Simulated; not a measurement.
## (Al,Ga)(P,As): Al2Ga2As3P

A 16-atom cell of (Al,Ga)(P,As) started in the zinc blende structure, site fractions Al 0.500, Ga 0.500, P 0.250, As 0.750, short-range order in the first shell -0.17 on the Al/Ga sites and -0.11 on the P/As sites (0 is random, a negative value favours unlike neighbours), space group P1 at the end.

The mixing enthalpy is taken against the end members in the zinc blende type, relaxed in the same cell and mesh.

All values below come from PBE (plane waves to 420 eV, PAW). Scalar-relativistic, without spin–orbit coupling; PBE gaps are too small against experiment. Its k-point mesh 4×4×4, Fermi–Dirac width 0.01 eV.

- volume per atom: 22.88 Å³
- As–Ga bonds: 2.472 Å on average, from 2.463 to 2.492 (13)
- Al–As bonds: 2.473 Å on average, from 2.468 to 2.485 (11)
- Al–P bonds: 2.412 Å on average, from 2.404 to 2.422 (5)
- Ga–P bonds: 2.428 Å on average, from 2.416 to 2.436 (3)
- mixing enthalpy per site of the first mixed sublattice: 16 meV
- departure of the mean lattice parameter from Vegard's line: under 0.15 %, inside the noise of the relaxations
- PBE gap over the mesh and listed points off it: 0.93 eV

```
CELL_PARAMETERS angstrom
      0.00019     5.67789     5.67934
      5.67787     0.00035     5.67919
      5.67797     5.67783     0.00025
ATOMIC_POSITIONS crystal
  Al 0.00408 0.00148 0.00259
  Ga 0.00399 0.99626 0.49574
  Al 0.00522 0.49490 0.99494
  Al 0.00340 0.50280 0.50182
  Ga 0.49303 0.00167 0.00229
  Ga 0.49966 0.99964 0.50022
  Ga 0.49948 0.50032 0.00021
  Al 0.49128 0.50331 0.50221
  P  0.12459 0.12556 0.12477
  As 0.12389 0.12606 0.62600
  As 0.12333 0.62512 0.12530
  P  0.12459 0.62484 0.62555
  As 0.62682 0.12406 0.12422
  As 0.62411 0.12656 0.62455
  As 0.62628 0.62388 0.12580
  As 0.62625 0.62353 0.62381
```
